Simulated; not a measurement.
## A constructed model of the (000-1) surface of wurtzite ZnO, O-terminated, 2x2 Mg adatom at T4 (bottom of the slab: 2 H on 4 bottom sites)

The numbers are results of r2SCAN, at the PBE geometry (plane waves to 500 eV, PAW), not measurements.

Set-up: 43 atoms, 14.2 Å thick at the start with caps and adatoms; mesh 4x4x1; 0.025 eV smearing; dipole correction on; single point; on the structure that PBE left under its start's symmetry; no spin, no spin-orbit, no U. In PBE it is, or lies within 0.01 eV a 1x1 cell of, the lowest of the 2 structures of its composition computed so far; subsurface sites and larger cells were not tried. The gap and the highest filled level are those of the whole thin polar slab, its H-capped bottom included: states of that face and a field left inside the slab can shift both, so neither need be a property of the Mg-covered face alone. The vacuum level above the top lies 4.64 eV below that under the bottom.

| Item | Value |
|---|---|
| gap of the slab on its k-mesh | 0.42 eV |
| highest filled level below the top vacuum level | 2.48 eV |
| cost | roughly 5 core-minutes |
